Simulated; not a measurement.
# Alloy series in SiO2

Base system: SiO$_{2}$ in the rutile structure (space group P4_2/mnm, No. 136; a = 4.2362 Å, c = 2.6905 Å).

The other end (x = 1) is SiS$_{2}$ in the rutile structure (space group P4_2/mnm, No. 136; a hypothetical phase, not in the database extracts checked; made of chains): 18.19 Å³/atom, gap zero; this end may not be an ambient phase.

S replaces a fraction x of O; each row is one arrangement (x, atoms in the cell, starting space group or random), fully relaxed.

Calculations: PBE (PAW; 420 eV plane waves; without spin-orbit coupling).

Candidates:
(a) x(S) = 0.625, 12 atoms, Pmm2
(b) x(S) = 0.5, 12 atoms, P1
(c) x(S) = 0.5, 12 atoms, P2_1/c
(d) x(S) = 0.375, 12 atoms, Pm

Notes on the quantities. mixing energy: to 0.01 eV only: unlike meshes or grids; against an end that may be hypothetical.

**Question.** Order them by mixing energy, lowest first.

**Answer.** (b) x(S) = 0.5, 12 atoms, P1 (-0.08 eV/atom), (c) x(S) = 0.5, 12 atoms, P2_1/c (-0.04 eV/atom), (d) x(S) = 0.375, 12 atoms, Pm (+0.21 eV/atom), (a) x(S) = 0.625, 12 atoms, Pmm2 (+0.36 eV/atom)

Each cell is one ordered arrangement of few atoms, which overstates ordering effects compared with a random alloy. Stability against distortions was not tested. All final runs are without spin polarisation. Under x(S) = 0.625, 12 atoms, Pmm2 and x(S) = 0.375, 12 atoms, Pm the cell changed shape so far that it is another structure. The zero or small gap of SiS2 can change with the level of theory.
